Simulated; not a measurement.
The parent structure is Ca in the fcc (Cu type) structure (space group Fm-3m, No. 225; a = 5.568 Å; relaxed with 0.1 eV smearing). Axes: x, y, z lie along the cube axes.

Method: r2SCAN, PAW, cutoff 500 eV, spin-orbit coupling left out.

Strains are applied to the cell and any free atomic positions relax; under biaxial strain the out-of-plane vector relaxes too.

One change was made to it. Results:

The energy goes up by 7.2 meV/atom; the shortest interatomic distance falls by 0.1398 Å to 3.798 Å.

### Question
Which of these changes matches the shifts?
(A) isotropic strain +2.80 %
(B) biaxial strain −3.55 %, plane normal [001], relaxed out of plane
(C) biaxial strain −2.06 %, plane normal [110], relaxed out of plane
(D) isotropic strain −1.24 %
(E) uniaxial strain ε_xx = +4.10 %

### Answer
B, biaxial strain −3.55 %, plane normal [001], relaxed out of plane. For comparison, the energy relative to the base in the other runs: isotropic strain −1.24 % gives +3.4 meV/atom; biaxial strain −2.06 %, plane normal [110], relaxed out of plane gives +4.7 meV/atom; isotropic strain +2.80 % gives +16 meV/atom; uniaxial strain ε_xx = +4.10 % gives +5.1 meV/atom.

No phonon test of stability was made.
